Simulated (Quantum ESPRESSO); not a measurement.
## A short convergence ladder for CoPt (P4/mmm, 2 atoms in the cell)

```
CoPt
1.0
    2.70345     0.00000     0.00000
    0.00000     2.70345     0.00000
    0.00000     0.00000     3.71850
Co Pt
1 1
Cartesian
  0.00000   0.00000   0.00000
  1.35173   1.35173   1.85925
```
Moments meant for the start (each program seeds them in its own way; μB, in the order of the atoms Co Pt): 2.0 0.0.

Base method: PBE, PSlibrary PAW (PBE) pseudopotentials (plane waves; Quantum ESPRESSO 7.5).

Base settings: ecutwfc = 50 Ry; ecutrho = 500 Ry; occupations = smearing; smearing = gauss; degauss = 0.0073499 Ry; nspin = 2; potentials = {Co: Co.pbe-n-kjpaw_psl.1.0.0.UPF, Pt: Pt.pbe-n-kjpaw_psl.1.0.0.UPF}; K_POINTS = automatic 6 6 4 0 0 0; conv_thr = 1e-10 Ry; mixing_beta = 0.4.

**Zone-centre phonons against the cutoff**

In this ladder: ph.x.tr2_ph = 1e-14; ph.x.fildyn = dyn.G; dynmat.x.fildyn = dyn.G; dynmat.x.asr = simple. Moved along: ecutrho.

The mesh stays at the base's, so the ladder's end is converged at best in this setting alone.

Frequencies are those of the unrelaxed cell, without the LO-TO term of polar crystals.

Only quantities that move along the ladder and can be compared are tabulated.

These are the values that this program gave, and no reference: phonons of magnets with augmentation charges are unreliable in this version.

| ecutwfc | highest zone-centre frequency (cm⁻¹) |
|---|---|
| 25 Ry | 205.9 |
| 35 Ry | 198.2 |
| 42 Ry | 197.8 |
| 50 Ry | 197.6 |

Coarsest ecutwfc that holds the highest zone-centre frequency within 2 cm⁻¹ of the last step, with all finer ones: 35 Ry; the step before is off by 8.3 cm⁻¹.

On the base run: the starting cell has typed, rounded lattice constants, without a prior relaxation at this level. Its lattice was rescaled by up to half a per cent. The magnetic order is the one reached from the typed start; others were not searched systematically. Without a gap this mesh is coarse (it stands for a supercell whose shortest vector is 15 Å).
